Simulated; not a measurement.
**Response to strain in TiO2**

The reference is TiO₂ in the rutile structure (space group P4_2/mnm, No. 136; a = 4.548 Å, c = 2.917 Å). Axes: x, y, z lie along a, b, c of the conventional cell.

Strains are applied to the cell and any free atomic positions relax.

All numbers come from LDA (plane waves to 420 eV, PAW, scalar-relativistic without spin-orbit coupling).

Candidates:
(a) uniaxial strain ε_zz = +1.20 %
(b) uniaxial strain ε_zz = +3.00 %
(c) uniaxial strain ε_zz = +1.80 %
(d) uniaxial strain ε_zz = +0.60 %
(e) uniaxial strain ε_zz = +2.40 %

Notes on the quantities. energy relative to the base: free energy F.

Q: Order them by energy relative to the base, lowest first.

A: (d) uniaxial strain ε_zz = +0.60 % (+0.6 meV/atom), (a) uniaxial strain ε_zz = +1.20 % (+2.3 meV/atom), (c) uniaxial strain ε_zz = +1.80 % (+5.2 meV/atom), (e) uniaxial strain ε_zz = +2.40 % (+9.1 meV/atom), (b) uniaxial strain ε_zz = +3.00 % (+14 meV/atom)…

Whether these cells are dynamically stable was not tested. All final runs are without spin polarisation.

The program is a quantum-chemistry and plane-wave code.
